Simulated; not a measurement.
Results of dielectric-dependent PBEsol hybrid (plane waves, PAW) for MgIn₂O₄ (Imma, No. 74, 14 atoms in the cell; start mp-676338).

Numerical settings: plane-wave cutoff 460 eV, 4×4×4 k mesh, Fermi–Dirac smearing 0.01 eV, exact-exchange fraction 0.221 as found, scalar-relativistic PAW data made under PBE.

Cell (relaxed with PBEsol):

```cif
data_In4Mg2O8
_chemical_formula_sum 'Mg2 In4 O8'
_space_group_name_H-M_alt 'P 1'
_space_group_IT_number 1
_cell_length_a 6.27936
_cell_length_b 6.27936
_cell_length_c 6.27936
_cell_angle_alpha 120.420
_cell_angle_beta 119.150
_cell_angle_gamma 90.376
loop_
_space_group_symop_operation_xyz
  'x, y, z'
loop_
_atom_site_label
_atom_site_type_symbol
_atom_site_fract_x
_atom_site_fract_y
_atom_site_fract_z
_atom_site_occupancy
Mg1 Mg 0.50000 0.50000 0.50000 1
Mg2 Mg 0.50000 0.00000 0.00000 1
In1 In 0.88171 0.13171 0.75000 1
In2 In 0.11829 0.86829 0.25000 1
In3 In 0.00000 0.50000 0.50000 1
In4 In 0.50000 0.50000 0.00000 1
O1 O 0.26743 0.74278 0.52466 1
O2 O 0.73257 0.25722 0.47534 1
O3 O 0.71812 0.74278 0.97534 1
O4 O 0.28188 0.25722 0.02466 1
O5 O 0.26190 0.27569 0.51379 1
O6 O 0.73810 0.72431 0.48621 1
O7 O 0.26190 0.74811 0.98621 1
O8 O 0.73810 0.25189 0.01379 1
```

Task: Estimate the band gap that the calculation returns.

Result: 
band gap: 3.32 eV (on the SCF k mesh)

Note: cell and atoms aren't relaxed at this level (pressure -4.3 GPa).

Spin–orbit coupling is not included.

Cost on a shared machine: roughly 7 core-minutes.

A start named mp-… is a Materials Project structure, which need not be a measured phase.

The program is a code for electronic structure.
